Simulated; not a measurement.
ZnSe under load (space group I-4m2), r2SCAN with spin-orbit coupling, rigid bands. Condition of this run: biaxial stress in (001) of -2.4 GPa (compression positive) (the target of the relaxation). Band gap 1.59 eV, N_c = 1.15e18 cm⁻³ and N_v = 7.14e18 cm⁻³ at 300 K, conductivity masses along z (a = (0.00, 2.91, 2.70) Å; b = (2.91, 0.00, 2.70) Å; c = (2.91, 2.91, 0.00) Å) of 0.130 mₑ (electrons) and 0.289 mₑ (holes). Take k_BT = 0.02585 eV.

Question: What built-in voltage has an abrupt junction with N_A = 1e16 and N_D = 1e17 cm⁻³, all dopants ionised?

Answer: V_bi = E_g/e − (k_BT/e) ln(N_c N_v/(N_A N_D)) = 1.59 − 0.02585 × 9.01 = 1.36 V, for the computed gap.

Question: A film of it is 8 nm thick, with its normal along the direction named. Estimate the confinement energies in an infinite well.

Answer: ħ²π²/(2m t²) = 0.376 eV·nm²/(m/mₑ × t²) gives 45.2 meV for electrons and 20.3 meV for holes, so the gap would widen to about 1.66 eV. Finite barriers and nonparabolic bands lower this, and where several valleys or bands share the same edge energy, the heaviest mass along the normal sets the lowest level, not this average. Biaxial stress splits the heavy- and light-hole bands, so for holes the order also depends on that splitting.

Question: Find the intrinsic carrier density and the intrinsic Fermi level.

Answer: n_i = √(N_c N_v) exp(−E_g/2k_BT) = 2.87e18 × exp(−30.75) = 1.3e5 cm⁻³. The level lies (k_BT/2) ln(N_v/N_c) = 24 meV from mid-gap (positive towards the conduction band). Each 0.1 eV added to the gap lowers n_i by a factor of 6.9.

Rigid bands with the computed gap; masses take one relaxation time for all states. Geometry: cell and atoms relaxed with PBEsol.
